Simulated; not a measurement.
## TiH2 (1 1 0) on silicon (1 1 0) (film strained to the substrate, started from cuts of the bulks and a machine-learned relaxation; slabs Si64 and H54Ti36, which can lie off the formulas)

A periodic stack without vacuum, TiH2 (1 1 0) on silicon (1 1 0) (film strained to the substrate, started from cuts of the bulks and a machine-learned relaxation; slabs Si64 and H54Ti36, which can lie off the formulas): substrate slab Si64, film H54Ti36 (tetragonal TiH2, with its plane indexed in the body-centred tetragonal cell; this is a cube-face plane of the fluorite-like lattice, with alternating Ti and H layers), surface cells [[-1, 3], [-1, -1]] and [[3, 4], [-3, -1]], film strained by -1.3 and -0.1 %, outermost planes Si/Si and Ti/Ti as cut, which need not be the usual terminations and can put a slab off its formula.

The start was prepared with a machine-learned potential, and the result is one local minimum, with the in-plane cell held and forces under 0.04 eV/Å; the film can end far from its bulk form.

These are PBE (plane waves to 420 eV, PAW) values and carry that method's errors. Spin–orbit coupling is left out; the runs are not spin-polarised; PBE gaps are too small against experiment. Its k-point mesh 2×4×1, Fermi–Dirac width 0.05 eV.

- interface area = 84.6 Å²
- period = 24.07 Å
- heights between the nearest atoms of the two slabs at the two interfaces = 1.31 and 1.31 Å
- Si–Ti contacts across the interfaces within 1.22 times the sum of covalent radii = 60, mean 2.71 Å
- hole barrier (PBE) = 0.14 eV
- electron barrier (PBE) = 0.47 eV

```xyz
154
Lattice="12.8273 -0.0019 0.1818 -1.1683 6.5932 0.2155 -1.9803 3.4682 24.1817" Properties=species:S:1:pos:R:3 pbc="T T T"
Si     5.6636     0.7103     2.8858
Si     8.0759     5.8290     3.0878
Si    11.6016     4.5466     3.0835
Si     2.3919     2.4681     3.0485
Si     5.7862     5.3618     3.3139
Si     9.3695     3.7792     3.0199
Si     0.0389     2.4626     2.9087
Si     2.1297     6.8240     2.9615
Si     9.7877     2.8779     0.8477
Si    13.0463     1.8982     0.8263
Si     1.2995     5.4093     1.0055
Si     5.2178     4.7260     1.1526
Si     7.9236     6.8385     0.9466
Si    -1.6095     5.9688     0.9022
Si     3.1693     3.7077     1.1951
Si     6.1751     1.0592     0.6097
Si     2.2203     2.3821     6.8658
Si     4.5756     7.3264     6.9421
Si     8.1159     5.6876     6.9497
Si    11.5220     4.1099     6.9719
Si     2.2386     6.9322     6.9227
Si     5.7762     5.2928     6.9813
Si     9.2165     3.5923     6.8755
Si    -0.1165     2.0615     6.7638
Si     5.1807     4.0228     5.0937
Si     8.6554     2.4320     4.8528
Si    11.0283     7.5798     5.1102
Si     1.6758     5.7212     4.9803
Si     6.3087     1.9881     4.8067
Si     8.7236     7.0080     5.0439
Si    -0.6579     5.5032     4.9662
Si     2.8698     3.6607     5.0203
Si    -1.3638     3.9174    10.7129
Si     2.2198     2.3445    10.7348
Si     4.4908     7.2648    10.7368
Si     8.0182     5.4221    10.7903
Si    -0.1269     1.9005    10.6883
Si     2.1799     6.9032    10.6631
Si     5.6846     5.2042    10.7763
Si     9.1591     3.3436    10.8281
Si     1.5840     5.6330     8.7756
Si     5.1215     3.9933     8.8339
Si     8.6450     2.2707     8.7773
Si    10.9710     7.3311     9.0630
Si     2.7844     3.5992     8.8147
Si     6.3082     1.9502     8.6755
Si     8.6655     6.8136     8.9666
Si    -0.7556     5.2377     8.8070
Si     8.9714     4.9563    14.8542
Si    -0.5627     4.0872    14.8106
Si     2.3521     3.2741    14.9313
Si     4.1909     7.2165    14.5615
Si     8.3099     2.4321    14.8960
Si    -1.2588     1.4539    14.6935
Si     2.1402     6.2024    14.6043
Si     6.0620     5.5171    14.7510
Si    -2.0090     7.1460    12.7367
Si     1.5740     5.5647    12.4430
Si     5.2307     4.1015    12.7953
Si     8.4899     1.8696    12.6321
Si    -0.7155     5.0961    12.6690
Si     2.8648     3.6228    12.6556
Si     6.1369     1.8640    12.4933
Si     8.5859     6.3767    12.8549
H      9.6226     6.3766    17.6979
H      8.7215     3.5109    17.5836
H     -0.3336     5.5686    17.6447
H      6.8283     7.1431    17.7759
H     -1.0712     2.6357    17.4417
H      2.6981     4.8614    17.6261
H      0.8434     8.4249    17.6945
H      5.5938     4.2599    17.5805
H      3.8254     7.8408    17.7116
H      7.7151     5.3991    17.6624
H      5.6559     9.0516    17.7993
H     10.6725     4.5126    17.7246
H      4.7253     6.0627    17.6096
H      8.6531     8.2309    17.7867
H      0.8177     3.6196    17.6022
H     -1.2378     7.3191    17.6434
H      3.8279     3.0559    17.4329
H      1.7149     6.6265    17.6370
H      7.6721     5.2591    19.9407
H      5.6065     8.9179    20.0399
H     10.6363     4.4052    19.9763
H      4.6910     5.9809    19.9463
H      8.5968     8.1177    20.0767
H      0.8393     3.6546    19.8471
H     -1.2715     7.3112    19.9267
H      3.8146     2.9989    19.8551
H      1.7180     6.6089    19.9638
H      5.7092     4.1459    19.8754
H      3.6623     7.7849    19.9740
H      8.7393     3.3933    19.9280
H      2.7340     4.8020    19.8673
H      6.6515     7.0822    20.0113
H     -2.2922     9.1344    19.9974
H      9.6105     6.2740    20.0432
H      0.6891     8.4131    19.9915
H     -0.2265     5.4757    19.8981
H      5.7307     4.1808    22.1204
H      3.6653     7.7676    22.3010
H      8.7031     3.2855    22.1799
H      2.7206     4.7451    22.2895
H      6.6177     7.0746    22.2953
H     -2.3349     8.9944    22.2751
H      9.5541     6.1602    22.3330
H      0.6548     8.3311    22.3281
H     -0.2758     5.3422    22.1385
H      2.6821     9.5325    22.3116
H      1.5548     6.5532    22.2263
H      5.7137     8.8248    22.2938
H      0.9547     3.5406    22.1414
H      4.5367     5.9689    22.2438
H      8.5844     8.0153    22.4219
H      7.6195     5.1644    22.2809
H     -1.4482     7.2507    22.1618
H     10.6540     4.2876    22.3207
Ti     8.2189     6.9068    16.4546
Ti     7.1162     4.0178    16.5296
Ti    -1.7419     5.9476    16.3461
Ti     5.4478     7.6047    16.6445
Ti    10.2720     3.1494    16.4838
Ti     1.1018     5.1483    16.5689
Ti    -0.6508     8.7616    16.5996
Ti     4.0921     4.6818    16.3603
Ti     2.3930     8.0361    16.5068
Ti     6.1929     5.6577    18.7988
Ti     4.1078     9.3103    18.8726
Ti     9.1689     4.8840    18.8176
Ti     3.2193     6.3335    18.7817
Ti     7.1408     8.5929    18.9436
Ti    -0.6735     4.0360    18.7151
Ti    10.0963     7.7464    18.9436
Ti     2.3486     3.3128    18.7051
Ti     0.2426     6.9782    18.7905
Ti     4.1999     4.4879    21.0173
Ti     2.1608     8.0604    21.1560
Ti     7.2220     3.7642    21.0076
Ti     1.2723     5.0838    21.0652
Ti     5.1374     7.4155    21.1476
Ti    10.2066     2.9144    21.0867
Ti     8.1109     6.6452    21.1764
Ti    -0.8129     8.7359    21.1389
Ti    -1.7608     5.8006    20.9945
Ti     2.4559     3.1190    23.3612
Ti    -0.0678     6.7892    23.2933
Ti     4.2781     9.2456    23.3694
Ti    -0.5676     3.7824    23.1924
Ti     2.9873     6.3584    23.4312
Ti     7.1222     8.4459    23.5927
Ti     6.0308     5.6316    23.3388
Ti    -2.8390     7.4866    23.4829
Ti     9.1035     4.6487    23.4205
```
